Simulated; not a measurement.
Take AgI in the rock salt structure (space group Fm-3m, No. 225; a = 6.0312 Å; a model cell, its experimental status unchecked) as the base.

One thing is altered: hydrostatic tension (pressure −1 GPa).

Levels (PAW): PBE-D3(BJ) (420 eV, no spin-orbit coupling); HSE06 (420 eV, scalar-relativistic without spin-orbit coupling); PBE+SOC (420 eV, noncollinear with spin-orbit coupling).

One geometry, relaxed with PBE-D3(BJ), under each level:

| level | band gap | lowest conduction level above the VBM at special points | electron mass |
|---|---|---|---|
| PBE-D3(BJ) | 0.62 eV | X 0.62 eV; Γ 1.03 eV; U 2.07 eV | 0.44 mₑ along k, 0.22 mₑ across (at X) |
| HSE06 | 1.76 eV | X 1.76 eV; Γ 2.22 eV; U 3.21 eV | – |
| PBE+SOC | 0.38 eV | X 0.38 eV; Γ 0.79 eV; U 1.83 eV; K 1.83 eV | 0.44 mₑ along k, 0.22 mₑ across (at X) |

Single points use the geometry relaxed with PBE-D3(BJ). The hybrid gap comes from the SCF mesh plus the semilocal run's edge points and a few special points and is an upper bound. The spin-orbit shifts are approximate. With I present, leaving out spin-orbit coupling can change the band edges. Load acts through the strain it causes; cell and atoms are relaxed under it. Effective masses come from finite differences of ±0.01 Å⁻¹. Along k means along the line from Γ to the band edge. No phonon test of stability was made. The base started in Pnma and relaxed to Fm-3m at this level. This is not the structure that AgI has at room temperature and ambient pressure.
